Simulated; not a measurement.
Structure of liquid or glassy (it is in mid-quench) silicon oxynitride (Si90O36N96) (periodic cell): The frame is taken from the quench, at a set temperature of 1485 K (mean kinetic temperature of the ramp that ends there 1714 K), run with the CHGNet potential and a short-range wall. O and N atoms were pushed apart under 1.9 Å during the dynamics, to hinder bonds among them. The volume is set by the preparation, not predicted. It is a model cell: composition and starting density were chosen by hand, and all elements were melted together. Levels lie close to the Fermi energy in this frame, and no moments were tried. The stretch lasted under a few ps.

```yaml
crystal:
  lattice:
    - [13.80432, 0.00000, 0.00000]
    - [0.00000, 13.80432, 0.00000]
    - [0.00000, 0.00000, 13.80432]
  atoms:
    - { symbol: Si, position: [0.09796, 0.58707, 0.99679] }
    - { symbol: Si, position: [0.58648, 0.83786, 0.01963] }
    - { symbol: Si, position: [0.16540, 0.74439, 0.76924] }
    - { symbol: Si, position: [0.98132, 0.46831, 0.04131] }
    - { symbol: Si, position: [0.38682, 0.42189, 0.72523] }
    - { symbol: Si, position: [0.69165, 0.86146, 0.67674] }
    - { symbol: Si, position: [0.81536, 0.76361, 0.53008] }
    - { symbol: Si, position: [0.61363, 0.15026, 0.87791] }
    - { symbol: Si, position: [0.32903, 0.42601, 0.49072] }
    - { symbol: Si, position: [0.04005, 0.11234, 0.41293] }
    - { symbol: Si, position: [0.91540, 0.99849, 0.06014] }
    - { symbol: Si, position: [0.45831, 0.01566, 0.39329] }
    - { symbol: Si, position: [0.88219, 0.64438, 0.13000] }
    - { symbol: Si, position: [0.68570, 0.54144, 0.80640] }
    - { symbol: Si, position: [0.92783, 0.25340, 0.52563] }
    - { symbol: Si, position: [0.22741, 0.91511, 0.86994] }
    - { symbol: Si, position: [0.63025, 0.40756, 0.64634] }
    - { symbol: Si, position: [0.49272, 0.32033, 0.95283] }
    - { symbol: Si, position: [0.52477, 0.75713, 0.30363] }
    - { symbol: Si, position: [0.85635, 0.71088, 0.31445] }
    - { symbol: Si, position: [0.31767, 0.67337, 0.03753] }
    - { symbol: Si, position: [0.19347, 0.37655, 0.61103] }
    - { symbol: Si, position: [0.87260, 0.24226, 0.75689] }
    - { symbol: Si, position: [0.68635, 0.06500, 0.27366] }
    - { symbol: Si, position: [0.78403, 0.06949, 0.77774] }
    - { symbol: Si, position: [0.04895, 0.94043, 0.19454] }
    - { symbol: Si, position: [0.64600, 0.38996, 0.28881] }
    - { symbol: Si, position: [0.01906, 0.03475, 0.56389] }
    - { symbol: Si, position: [0.22808, 0.21268, 0.30722] }
    - { symbol: Si, position: [0.01881, 0.67043, 0.43198] }
    - { symbol: Si, position: [0.40536, 0.78324, 0.12557] }
    - { symbol: Si, position: [0.77766, 0.16161, 0.11596] }
    - { symbol: Si, position: [0.67413, 0.28624, 0.01318] }
    - { symbol: Si, position: [0.37383, 0.43623, 0.30894] }
    - { symbol: Si, position: [0.74501, 0.55623, 0.40393] }
    - { symbol: Si, position: [0.00494, 0.16304, 0.91606] }
    - { symbol: Si, position: [0.10074, 0.59247, 0.61798] }
    - { symbol: Si, position: [0.76615, 0.48745, 0.01617] }
    - { symbol: Si, position: [0.16259, 0.23350, 0.78234] }
    - { symbol: Si, position: [0.67242, 0.60176, 0.20103] }
    - { symbol: Si, position: [0.40670, 0.13526, 0.95921] }
    - { symbol: Si, position: [0.53144, 0.18096, 0.30674] }
    - { symbol: Si, position: [0.75872, 0.99056, 0.97935] }
    - { symbol: Si, position: [0.37844, 0.23046, 0.66405] }
    - { symbol: Si, position: [0.94236, 0.88196, 0.86506] }
    - { symbol: Si, position: [0.50594, 0.62873, 0.72142] }
    - { symbol: Si, position: [0.48581, 0.58404, 0.19511] }
    - { symbol: Si, position: [0.44500, 0.30439, 0.17897] }
    - { symbol: Si, position: [0.39490, 0.50907, 0.87238] }
    - { symbol: Si, position: [0.19871, 0.69641, 0.42990] }
    - { symbol: Si, position: [0.88495, 0.48381, 0.76051] }
    - { symbol: Si, position: [0.23371, 0.39332, 0.16916] }
    - { symbol: Si, position: [0.01974, 0.37607, 0.63715] }
    - { symbol: Si, position: [0.27576, 0.71748, 0.61112] }
    - { symbol: Si, position: [0.61814, 0.87284, 0.49261] }
    - { symbol: Si, position: [0.35171, 0.05631, 0.18252] }
    - { symbol: Si, position: [0.38477, 0.81463, 0.46597] }
    - { symbol: Si, position: [0.15827, 0.50165, 0.32128] }
    - { symbol: Si, position: [0.45613, 0.83705, 0.67505] }
    - { symbol: Si, position: [0.02268, 0.03715, 0.78576] }
    - { symbol: Si, position: [0.54625, 0.67409, 0.49868] }
    - { symbol: Si, position: [0.23992, 0.99292, 0.46701] }
    - { symbol: Si, position: [0.69671, 0.58759, 0.61100] }
    - { symbol: Si, position: [0.11999, 0.32364, 0.43444] }
    - { symbol: Si, position: [0.00035, 0.64732, 0.82391] }
    - { symbol: Si, position: [0.43606, 0.94346, 0.85932] }
    - { symbol: Si, position: [0.51493, 0.06717, 0.69797] }
    - { symbol: Si, position: [0.17160, 0.95003, 0.66773] }
    - { symbol: Si, position: [0.88882, 0.32772, 0.95024] }
    - { symbol: Si, position: [0.88938, 0.54630, 0.55976] }
    - { symbol: Si, position: [0.08239, 0.97998, 0.00138] }
    - { symbol: Si, position: [0.67086, 0.18803, 0.66707] }
    - { symbol: Si, position: [0.29068, 0.35149, 0.94388] }
    - { symbol: Si, position: [0.05239, 0.32948, 0.23521] }
    - { symbol: Si, position: [0.62891, 0.63539, 0.01130] }
    - { symbol: Si, position: [0.56135, 0.80424, 0.84795] }
    - { symbol: Si, position: [0.33813, 0.74185, 0.83838] }
    - { symbol: Si, position: [0.14228, 0.87170, 0.32669] }
    - { symbol: Si, position: [0.21748, 0.88300, 0.10415] }
    - { symbol: Si, position: [0.71210, 0.86884, 0.34671] }
    - { symbol: Si, position: [0.83387, 0.25704, 0.30176] }
    - { symbol: Si, position: [0.53217, 0.91907, 0.20827] }
    - { symbol: Si, position: [0.54055, 0.47929, 0.46976] }
    - { symbol: Si, position: [0.35684, 0.18596, 0.46692] }
    - { symbol: Si, position: [0.55947, 0.11297, 0.08826] }
    - { symbol: Si, position: [0.10838, 0.34502, 0.00259] }
    - { symbol: Si, position: [0.85082, 0.94279, 0.65816] }
    - { symbol: Si, position: [0.77186, 0.38299, 0.46889] }
    - { symbol: Si, position: [0.59086, 0.10167, 0.46577] }
    - { symbol: Si, position: [0.31296, 0.07954, 0.76612] }
    - { symbol: O, position: [0.22816, 0.92342, 0.57015] }
    - { symbol: O, position: [0.92966, 0.94574, 0.56848] }
    - { symbol: O, position: [0.28358, 0.10343, 0.48805] }
    - { symbol: O, position: [0.93228, 0.74381, 0.82633] }
    - { symbol: O, position: [0.65083, 0.82786, 0.78381] }
    - { symbol: O, position: [0.47573, 0.43126, 0.93026] }
    - { symbol: O, position: [0.30814, 0.95241, 0.15277] }
    - { symbol: O, position: [0.80819, 0.81761, 0.29680] }
    - { symbol: O, position: [0.40127, 0.27432, 0.54535] }
    - { symbol: O, position: [0.62463, 0.29157, 0.62962] }
    - { symbol: O, position: [0.20449, 0.48813, 0.21915] }
    - { symbol: O, position: [0.28925, 0.12473, 0.25133] }
    - { symbol: O, position: [0.49941, 0.58617, 0.43132] }
    - { symbol: O, position: [0.52049, 0.32186, 0.07907] }
    - { symbol: O, position: [0.76144, 0.35201, 0.29395] }
    - { symbol: O, position: [0.35018, 0.11753, 0.05876] }
    - { symbol: O, position: [0.31805, 0.24690, 0.37117] }
    - { symbol: O, position: [0.74665, 0.97930, 0.34691] }
    - { symbol: O, position: [0.47806, 0.64832, 0.60821] }
    - { symbol: O, position: [0.20819, 0.61619, 0.01915] }
    - { symbol: O, position: [0.65671, 0.48925, 0.22369] }
    - { symbol: O, position: [0.82096, 0.64280, 0.57501] }
    - { symbol: O, position: [0.08786, 0.65734, 0.91137] }
    - { symbol: O, position: [0.17946, 0.27725, 0.90985] }
    - { symbol: O, position: [0.68208, 0.90048, 0.01687] }
    - { symbol: O, position: [0.53029, 0.47239, 0.59521] }
    - { symbol: O, position: [0.92336, 0.70032, 0.21713] }
    - { symbol: O, position: [0.45457, 0.38988, 0.42085] }
    - { symbol: O, position: [0.91795, 0.56266, 0.83652] }
    - { symbol: O, position: [0.44810, 0.32699, 0.73677] }
    - { symbol: O, position: [0.12542, 0.84196, 0.70718] }
    - { symbol: O, position: [0.43953, 0.51170, 0.25609] }
    - { symbol: O, position: [0.42717, 0.80151, 0.24974] }
    - { symbol: O, position: [0.64201, 0.42788, 0.77520] }
    - { symbol: O, position: [0.66939, 0.39995, 0.02043] }
    - { symbol: O, position: [0.78203, 0.54855, 0.74160] }
    - { symbol: N, position: [0.17260, 0.30401, 0.22047] }
    - { symbol: N, position: [0.20560, 0.96699, 0.98694] }
    - { symbol: N, position: [0.57472, 0.64316, 0.27207] }
    - { symbol: N, position: [0.99832, 0.61023, 0.54740] }
    - { symbol: N, position: [0.72871, 0.97753, 0.69746] }
    - { symbol: N, position: [0.30887, 0.73286, 0.41671] }
    - { symbol: N, position: [0.05108, 0.94143, 0.86849] }
    - { symbol: N, position: [0.70496, 0.05749, 0.88967] }
    - { symbol: N, position: [0.36835, 0.64112, 0.91077] }
    - { symbol: N, position: [0.18818, 0.79182, 0.87649] }
    - { symbol: N, position: [0.45267, 0.52460, 0.76136] }
    - { symbol: N, position: [0.60518, 0.83892, 0.28439] }
    - { symbol: N, position: [0.28753, 0.78560, 0.07601] }
    - { symbol: N, position: [0.29541, 0.49585, 0.38955] }
    - { symbol: N, position: [0.58781, 0.03195, 0.18004] }
    - { symbol: N, position: [0.07680, 0.41226, 0.33764] }
    - { symbol: N, position: [0.91036, 0.96043, 0.76138] }
    - { symbol: N, position: [0.47825, 0.13271, 0.42564] }
    - { symbol: N, position: [0.23000, 0.93418, 0.35520] }
    - { symbol: N, position: [0.47171, 0.95107, 0.73314] }
    - { symbol: N, position: [0.87287, 0.91577, 0.96785] }
    - { symbol: N, position: [0.58524, 0.83769, 0.60045] }
    - { symbol: N, position: [0.99924, 0.29054, 0.95762] }
    - { symbol: N, position: [0.63785, 0.15155, 0.36092] }
    - { symbol: N, position: [0.60292, 0.12248, 0.58330] }
    - { symbol: N, position: [0.12654, 0.20909, 0.38779] }
    - { symbol: N, position: [0.11864, 0.61094, 0.37207] }
    - { symbol: N, position: [0.58823, 0.14342, 0.75878] }
    - { symbol: N, position: [0.00992, 0.91378, 0.08242] }
    - { symbol: N, position: [0.46413, 0.16825, 0.19231] }
    - { symbol: N, position: [0.61046, 0.26966, 0.90886] }
    - { symbol: N, position: [0.07657, 0.02113, 0.66927] }
    - { symbol: N, position: [0.78356, 0.15763, 0.25039] }
    - { symbol: N, position: [0.91109, 0.15071, 0.82172] }
    - { symbol: N, position: [0.40341, 0.10711, 0.65125] }
    - { symbol: N, position: [0.63365, 0.63778, 0.72483] }
    - { symbol: N, position: [0.58418, 0.58686, 0.10311] }
    - { symbol: N, position: [0.54258, 0.32053, 0.26507] }
    - { symbol: N, position: [0.81101, 0.24691, 0.02589] }
    - { symbol: N, position: [0.34632, 0.86408, 0.85677] }
    - { symbol: N, position: [0.04350, 0.37822, 0.11260] }
    - { symbol: N, position: [0.08474, 0.14752, 0.82803] }
    - { symbol: N, position: [0.22998, 0.99283, 0.77321] }
    - { symbol: N, position: [0.28058, 0.20294, 0.73535] }
    - { symbol: N, position: [0.78354, 0.58451, 0.10754] }
    - { symbol: N, position: [0.27626, 0.68677, 0.73992] }
    - { symbol: N, position: [0.37703, 0.96049, 0.45252] }
    - { symbol: N, position: [0.99540, 0.07689, 0.00099] }
    - { symbol: N, position: [0.00956, 0.11462, 0.28906] }
    - { symbol: N, position: [0.43888, 0.00017, 0.26504] }
    - { symbol: N, position: [0.08771, 0.47672, 0.96084] }
    - { symbol: N, position: [0.91868, 0.28628, 0.65353] }
    - { symbol: N, position: [0.90215, 0.73342, 0.43280] }
    - { symbol: N, position: [0.66328, 0.64772, 0.49959] }
    - { symbol: N, position: [0.08076, 0.78625, 0.38452] }
    - { symbol: N, position: [0.83975, 0.28271, 0.43639] }
    - { symbol: N, position: [0.77052, 0.17666, 0.72861] }
    - { symbol: N, position: [0.79546, 0.83125, 0.62923] }
    - { symbol: N, position: [0.65619, 0.45180, 0.40359] }
    - { symbol: N, position: [0.51134, 0.77989, 0.43172] }
    - { symbol: N, position: [0.11693, 0.29511, 0.68378] }
    - { symbol: N, position: [0.99060, 0.99491, 0.29484] }
    - { symbol: N, position: [0.36777, 0.79608, 0.58810] }
    - { symbol: N, position: [0.53170, 0.89798, 0.91531] }
    - { symbol: N, position: [0.34757, 0.36285, 0.20570] }
    - { symbol: N, position: [0.76157, 0.63301, 0.30645] }
    - { symbol: N, position: [0.38467, 0.26352, 0.94629] }
    - { symbol: N, position: [0.02895, 0.33809, 0.51296] }
    - { symbol: N, position: [0.40513, 0.66515, 0.12527] }
    - { symbol: N, position: [0.49706, 0.86625, 0.10128] }
    - { symbol: N, position: [0.08305, 0.66040, 0.73052] }
    - { symbol: N, position: [0.71758, 0.45854, 0.58241] }
    - { symbol: N, position: [0.31895, 0.42150, 0.63049] }
    - { symbol: N, position: [0.84574, 0.35389, 0.82237] }
    - { symbol: N, position: [0.23467, 0.35751, 0.04798] }
    - { symbol: N, position: [0.66974, 0.17875, 0.07904] }
    - { symbol: N, position: [0.52453, 0.12461, 0.96603] }
    - { symbol: N, position: [0.95661, 0.13689, 0.52063] }
    - { symbol: N, position: [0.86300, 0.42859, 0.01450] }
    - { symbol: N, position: [0.99060, 0.58908, 0.07506] }
    - { symbol: N, position: [0.94663, 0.27835, 0.26990] }
    - { symbol: N, position: [0.13991, 0.85057, 0.19976] }
    - { symbol: N, position: [0.57988, 0.73411, 0.94483] }
    - { symbol: N, position: [0.31566, 0.43101, 0.84129] }
    - { symbol: N, position: [0.18660, 0.65847, 0.56297] }
    - { symbol: N, position: [0.21635, 0.35934, 0.49071] }
    - { symbol: N, position: [0.71207, 0.57077, 0.92637] }
    - { symbol: N, position: [0.92265, 0.47163, 0.64694] }
    - { symbol: N, position: [0.80660, 0.04312, 0.08524] }
    - { symbol: N, position: [0.39077, 0.05674, 0.85971] }
    - { symbol: N, position: [0.57898, 0.97322, 0.43133] }
    - { symbol: N, position: [0.73264, 0.82109, 0.45374] }
    - { symbol: N, position: [0.84395, 0.48549, 0.44067] }
    - { symbol: N, position: [0.10982, 0.46942, 0.65781] }
    - { symbol: N, position: [0.10019, 0.01791, 0.47685] }
    - { symbol: N, position: [0.47934, 0.74574, 0.77417] }
```

Computed with PBE, scalar-relativistic without spin-orbit coupling (plane waves to 420 eV, PAW). Sampling: the zone centre alone; Fermi-Dirac width 0.1 eV; no spin polarisation. One k-point is coarse where levels lie close to the Fermi energy, as here: forces can move by some tenths of an eV/Å on a denser mesh.

Task: What static pressure (without the ions' kinetic part) does the frame have on this sampling and cutoff?

Result: 21.3 kbar

Task: Which atoms bear the largest forces, and how large is the r.m.s. force component?

Result: Si47 (11.68 eV/Å along [0.45, 0.70, -0.56]), Si48 (7.65 eV/Å along [0.84, -0.47, -0.27]), N202 (7.58 eV/Å along [-1.00, -0.03, 0.03]), Si21 (6.74 eV/Å along [-0.59, -0.54, -0.60]), N173 (6.56 eV/Å along [-0.28, -0.81, 0.51]), Si75 (6.54 eV/Å along [0.34, 0.42, -0.84]), Si52 (6.52 eV/Å along [0.03, -0.77, -0.64]), Si38 (6.44 eV/Å along [-0.92, 0.38, 0.02]). The r.m.s. component is 2.07 eV/Å.
